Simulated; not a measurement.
For rock-salt BeS (model structure), LDA (PAW) gives:

| Quantity | Value |
|---|---|
| equilibrium lattice constant a | 4.555 Å |
| formation enthalpy | -0.640 eV/atom |

Q: What does rVV10 (PAW) give for the same quantities?

A: 
- lattice constant a: 4.667 Å (goes up by 2.5 %)
- formation enthalpy: -0.516 eV/atom (moves by +0.124 eV/atom)

Changes are worked out from the printed values.

Unless a cell is named, each level is at its own relaxed cell (LDA 11.82, rVV10 12.70 Å³/atom).

The program's density-functional and Hartree–Fock values are scalar-relativistic unless marked +SOC, with PAW data made under PBE.

A model structure was made by putting elements into a prototype or built by hand; it is no filed structure, need not be a known phase, and can be a saddle point held by its symmetry.
